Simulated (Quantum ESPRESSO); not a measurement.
Output of a Quantum ESPRESSO run (abridged):

```
     Message from routine setup:
     using ibrav=0 with symmetry is DISCOURAGED, use correct ibrav instead
     G-vector sticks info
     --------------------
     sticks:   dense  smooth     PW     G-vecs:    dense   smooth      PW
     Sum        2269    2269    631               215643   215643   31981

     bravais-lattice index     =            0
     lattice parameter (alat)  =       7.6361  a.u.
     unit-cell volume          =    3434.4760 (a.u.)^3
     number of atoms/cell      =            8
     number of atomic types    =            1
     number of electrons       =        56.00
     number of Kohn-Sham states=           34
     kinetic-energy cutoff     =      60.0000  Ry
     charge density cutoff     =     240.0000  Ry
     scf convergence threshold =      1.0E-08
     mixing beta               =       0.5000
     number of iterations used =            8  plain     mixing
     Exchange-correlation= PBE
                           (   1   4   3   4   0   0   0)

     crystal axes: (cart. coord. in units of alat)
               a(1) = (   1.000000   0.000000   0.000000 )
               a(2) = (   0.000000   2.041925   0.000000 )
               a(3) = (   0.000000   0.000000   3.777453 )

     reciprocal axes: (cart. coord. in units 2 pi/alat)
               b(1) = (  1.000000  0.000000  0.000000 )
               b(2) = (  0.000000  0.489734  0.000000 )
               b(3) = (  0.000000  0.000000  0.264729 )

     ./Cl.upf
     Pseudo is Norm-conserving + core correction, Zval =  7.0
     Using radial grid of 1028 points,  6 beta functions with:

     atomic species   valence    mass     pseudopotential
     Cl                7.00    35.45000     Cl( 1.00)

      8 Sym. Ops., with inversion, found ( 6 have fractional translation)

   Cartesian axes

     site n.     atom                  positions (alat units)
         1        Cl     tau(   1) = (   0.6145200   1.2348544   1.4848299  )
         2        Cl     tau(   2) = (   0.3854800   0.8070710   1.4848299  )
         3        Cl     tau(   3) = (   0.8854800   0.2138917   1.4848299  )
         4        Cl     tau(   4) = (   0.1145200   1.8280337   1.4848299  )
         5        Cl     tau(   5) = (   0.1145200   1.2348544   2.2926231  )
         6        Cl     tau(   6) = (   0.8854800   0.8070710   2.2926231  )
         7        Cl     tau(   7) = (   0.3854800   0.2138917   2.2926231  )
         8        Cl     tau(   8) = (   0.6145200   1.8280337   2.2926231  )

     number of k points=     6  Fermi-Dirac smearing, width (Ry)=  0.0100
                       cart. coord. in units 2pi/alat
        k(    1) = (   0.0000000   0.0000000   0.0000000), wk =   0.2500000
        k(    2) = (   0.0000000  -0.2448669   0.0000000), wk =   0.2500000
        k(    3) = (   0.2500000   0.0000000   0.0000000), wk =   0.5000000
        k(    4) = (   0.2500000  -0.2448669   0.0000000), wk =   0.5000000
        k(    5) = (  -0.5000000   0.0000000   0.0000000), wk =   0.2500000
        k(    6) = (  -0.5000000  -0.2448669   0.0000000), wk =   0.2500000

     Dense  grid:   215643 G-vectors     FFT dimensions: (  40,  80, 144)

     Initial potential from superposition of free atoms

     starting charge      55.9999, renormalised to      56.0000

     negative rho (up, down):  9.509E-05 0.000E+00

     Self-consistent Calculation

     iteration #  1     ecut=    60.00 Ry     beta= 0.50
     Davidson diagonalization with overlap
     ethr =  1.00E-02,  avg # of iterations =  7.5

     Threshold (ethr) on eigenvalues was too large:
     Diagonalizing with lowered threshold

     Davidson diagonalization with overlap
     ethr =  3.96E-04,  avg # of iterations =  2.3

     negative rho (up, down):  4.038E-05 0.000E+00

     total energy              =    -262.34512560 Ry
     estimated scf accuracy    <       0.20143938 Ry

     iteration #  2     ecut=    60.00 Ry     beta= 0.50
     Davidson diagonalization with overlap
     ethr =  3.60E-04,  avg # of iterations =  2.0

     negative rho (up, down):  6.744E-06 0.000E+00

     total energy              =    -262.34889356 Ry
     estimated scf accuracy    <       0.03107583 Ry

     iteration #  3     ecut=    60.00 Ry     beta= 0.50
     Davidson diagonalization with overlap
     ethr =  5.55E-05,  avg # of iterations =  6.2

     negative rho (up, down):  1.611E-06 0.000E+00

     total energy              =    -262.35240226 Ry
     estimated scf accuracy    <       0.00066939 Ry

   [... 5 blocks of this kind left out ...]

     iteration #  9     ecut=    60.00 Ry     beta= 0.50
     Davidson diagonalization with overlap
     ethr =  2.21E-11,  avg # of iterations =  6.0

     total energy              =    -262.35284067 Ry
     estimated scf accuracy    <       0.00000003 Ry

     iteration # 10     ecut=    60.00 Ry     beta= 0.50
     Davidson diagonalization with overlap
     ethr =  2.21E-11,  avg # of iterations =  2.0

     End of self-consistent calculation

          k = 0.0000 0.0000 0.0000 ( 27035 PWs)   bands (ev):

   -20.7414 -20.6431 -20.4938 -20.4176 -16.3874 -16.2802 -15.5719 -15.5485
    -9.4695  -9.3477  -8.1989  -8.1500  -7.4525  -6.9791  -6.6416  -6.6355
    -6.4830  -6.4432  -6.3839  -6.3489  -4.5949  -4.4952  -4.4000  -3.9644
    -3.8811  -3.8582  -3.6517  -3.5197  -0.9895  -0.9272  -0.1266  -0.0322
     2.6043   3.1203

          k = 0.0000-0.2449 0.0000 ( 27022 PWs)   bands (ev):

   -20.6244 -20.6244 -20.5360 -20.5360 -15.9934 -15.9934 -15.9249 -15.9249
    -8.8546  -8.8546  -8.8154  -8.8154  -7.2457  -7.2457  -6.5250  -6.5250
    -6.4227  -6.4227  -6.2923  -6.2923  -4.3041  -4.3041  -4.2746  -4.2746
    -4.0728  -4.0728  -3.7242  -3.7242  -0.5684  -0.5684  -0.5595  -0.5595
     3.1361   3.1361

   [... 4 blocks of this kind left out ...]

     the Fermi energy is    -2.2051 ev

!    total energy              =    -262.35284067 Ry
     estimated scf accuracy    <          2.0E-09 Ry
     smearing contrib. (-TS)   =      -0.00002250 Ry
     internal energy E=F+TS    =    -262.35281817 Ry

     The total energy is F=E-TS. E is the sum of the following terms:
     one-electron contribution =    -655.78053795 Ry
     hartree contribution      =     339.41222883 Ry
     xc contribution           =     -71.33842456 Ry
     ewald contribution        =     125.35391551 Ry

     convergence has been achieved in  10 iterations

     Forces acting on atoms (cartesian axes, Ry/au):

     atom    1 type  1   force =     0.02207963    0.04152555   -0.00260820
     atom    2 type  1   force =    -0.02207963   -0.04152555   -0.00260820
     atom    3 type  1   force =    -0.02207963    0.04152555   -0.00260820
     atom    4 type  1   force =     0.02207963   -0.04152555   -0.00260820
     atom    5 type  1   force =     0.02207963    0.04152555    0.00260820
     atom    6 type  1   force =    -0.02207963   -0.04152555    0.00260820
     atom    7 type  1   force =    -0.02207963    0.04152555    0.00260820
     atom    8 type  1   force =     0.02207963   -0.04152555    0.00260820

     Total force =     0.133227     Total SCF correction =     0.000140

          total   stress  (Ry/bohr**3)                   (kbar)     P=       13.71
   0.00007489   0.00000000   0.00000000           11.02        0.00        0.00
   0.00000000   0.00018631   0.00000000            0.00       27.41        0.00
   0.00000000   0.00000000   0.00001831            0.00        0.00        2.69

   JOB DONE.
```

### Question
Write an input that gives this output.

### Answer
Other spellings and defaults could give the same log, and not every line can be read from it. The input that was run (DFT, PBE, plane waves, PseudoDojo standard norm-conserving (PBE) pseudopotentials):

```fortran
&CONTROL
 calculation = 'scf'
 prefix = 'run'
 outdir = './out'
 pseudo_dir = './'
 tprnfor = .true.
 tstress = .true.
/
&SYSTEM
 ibrav = 0
 nat = 8
 ntyp = 1
 ecutwfc = 60
 occupations = 'smearing'
 smearing = 'fd'
 degauss = 0.0099958
/
&ELECTRONS
 conv_thr = 1.0d-8
 mixing_beta = 0.5
/
ATOMIC_SPECIES
Cl    35.4500  Cl.upf
CELL_PARAMETERS {angstrom}
   4.0408710000     0.0000000000     0.0000000000
   0.0000000000     8.2511570000     0.0000000000
   0.0000000000     0.0000000000    15.2642000000
ATOMIC_POSITIONS {crystal}
Cl    0.6145200000    0.6047500000    0.3930770000
Cl    0.3854800000    0.3952500000    0.3930770000
Cl    0.8854800000    0.1047500000    0.3930770000
Cl    0.1145200000    0.8952500000    0.3930770000
Cl    0.1145200000    0.6047500000    0.6069230000
Cl    0.8854800000    0.3952500000    0.6069230000
Cl    0.3854800000    0.1047500000    0.6069230000
Cl    0.6145200000    0.8952500000    0.6069230000
K_POINTS {automatic}
4 2 1  0 0 0
```

The starting cell comes from a database of computed structures (which also holds hypothetical and non-ambient phases and stackings), without a prior relaxation at this level. The system is a (100) slab of molecular Cl2 cut from that crystal, and its faces are unrelaxed. Its lattice was rescaled in the plane by a random factor within 2.5 % of one. Spin polarisation is off, which suits closed-shell Cl2 molecules: the cut runs between them and breaks no bonds. Forces in this geometry exceed 1 eV/Å.
